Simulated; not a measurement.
## (BeTe)4/(HgS)5 zinc blende (111) superlattice on Ge (HgS held in this type, which need not be the stable form)

A (111) superlattice of 4 double layers of BeTe and 5 of HgS (both in the zinc blende type), in-plane lattice that of Ge; the cell holds Be4Te4Hg5S5 (HgS held in this type, which need not be the stable form).

These are PBE (plane waves to 420 eV, PAW) values and carry that method's errors. No spin–orbit coupling; with elements this heavy it can move edges by tenths of an eV. Its k-point mesh 9×9×1, Fermi–Dirac width 0.01 eV.

| Quantity | Value |
|---|---|
| period | 31.10 Å |
| in-plane lattice vector | 4.075 Å |
| strain of bulk BeTe held on this lattice, in plane and along the normal | +1.75 %, then -0.66 % |
| strain of bulk HgS held on this lattice, in plane and along the normal | -3.82 %, then +3.37 % |
| PBE gap of the superlattice over the mesh and listed points off it | closed, bands overlapping by 0.1 eV |

```
CELL_PARAMETERS angstrom
      4.07496     0.00000     0.00000
     -2.03748     3.52902     0.00000
      0.00000     0.00000    31.09502
ATOMIC_POSITIONS crystal
  Be 0.00000 0.00000 0.99249
  Te 0.00000 0.00000 0.07121
  Be 0.33333 0.66667 0.09658
  Te 0.33333 0.66667 0.17548
  Be 0.66667 0.33333 0.20105
  Te 0.66667 0.33333 0.28003
  Be 0.00000 0.00000 0.30551
  Te 0.00000 0.00000 0.38408
  Hg 0.33333 0.66667 0.43327
  S  0.33333 0.66667 0.51286
  Hg 0.66667 0.33333 0.54759
  S  0.66667 0.33333 0.62862
  Hg 0.00000 0.00000 0.66248
  S  0.00000 0.00000 0.74416
  Hg 0.33333 0.66667 0.77731
  S  0.33333 0.66667 0.85955
  Hg 0.66667 0.33333 0.89253
  S  0.66667 0.33333 0.97582
```
